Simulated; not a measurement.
## How the equilibrium volume per atom of rutile ZnF₂ moves with the method

No measured value is used here.

Question: Put these levels in order of the equilibrium volume per atom that they give for rutile ZnF₂, smallest first: HSE06, PBE, rVV10, r²SCAN.

Answer: r²SCAN (11.53 Å³/atom), HSE06 (11.77 Å³/atom), rVV10 (12.05 Å³/atom), PBE (12.20 Å³/atom)

Cutoffs and k meshes differ between the levels. The program's density-functional and Hartree–Fock values are scalar-relativistic unless marked +SOC, with PAW data made under PBE.
